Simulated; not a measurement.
**(MgO)6/(ZnO)6 rock salt (001) superlattice on ZnO -1.0% (ZnO held in this type, which need not be the stable form)**

A (001) superlattice of 6 layers of MgO and 6 of ZnO (both in the rock salt type), in-plane lattice that of ZnO strained by -1 %; the cell holds Mg6O12Zn6 (ZnO held in this type, which need not be the stable form). Offsets are the edge of ZnO less that of MgO.

Methods: PBE (plane waves to 420 eV, PAW); HSE06 (plane waves to 420 eV, PAW); HSE06 with spin-orbit coupling (plane waves to 420 eV, PAW). Geometries and values that name no level are of the first. Values not marked SOC have no spin–orbit coupling; PBE gaps are too small against experiment. Its k-point mesh 8×8×1, Fermi–Dirac width 0.01 eV. HSE06 ran on meshes of its own (6×6×1, 7×7×5); its edges and gaps are taken over the mesh and over extra points off it, mostly where PBE has its edges.

* **period**: 25.84 Å
* **in-plane lattice vector**: 3.031 Å
* **strain of bulk MgO held on this lattice, in plane and along the normal**: +0.78 %, then -0.52 %
* **strain of bulk ZnO held on this lattice, in plane and along the normal**: -1.00 %, then +1.33 %
* **PBE gap of the superlattice over the mesh and listed points off it**: 1.27 eV
* **HSE06 gap of the superlattice over the mesh and listed points off it**: 2.96 eV
* **HSE06+SOC gap of the superlattice over the mesh and listed points off it**: 2.96 eV
* **valence offset, ZnO less MgO (PBE)**: +0.77 eV
* **valence offset, ZnO less MgO (HSE06 edges on the PBE line-up)**: +0.71 eV

```
CELL_PARAMETERS angstrom
      3.03115     0.00000     0.00000
      0.00000     3.03115     0.00000
      0.00000     0.00000    25.83935
ATOMIC_POSITIONS crystal
  Mg 0.00000 0.00000 0.99957
  O  0.50000 0.50000 0.00057
  Mg 0.50000 0.50000 0.08230
  O  0.00000 0.00000 0.08211
  Mg 0.00000 0.00000 0.16407
  O  0.50000 0.50000 0.16411
  Mg 0.50000 0.50000 0.24600
  O  0.00000 0.00000 0.24596
  Mg 0.00000 0.00000 0.32777
  O  0.50000 0.50000 0.32795
  Mg 0.50000 0.50000 0.41049
  O  0.00000 0.00000 0.40949
  Zn 0.00000 0.00000 0.49345
  O  0.50000 0.50000 0.49287
  Zn 0.50000 0.50000 0.57762
  O  0.00000 0.00000 0.57774
  Zn 0.00000 0.00000 0.66262
  O  0.50000 0.50000 0.66257
  Zn 0.50000 0.50000 0.74745
  O  0.00000 0.00000 0.74750
  Zn 0.00000 0.00000 0.83244
  O  0.50000 0.50000 0.83232
  Zn 0.50000 0.50000 0.91661
  O  0.00000 0.00000 0.91720
```
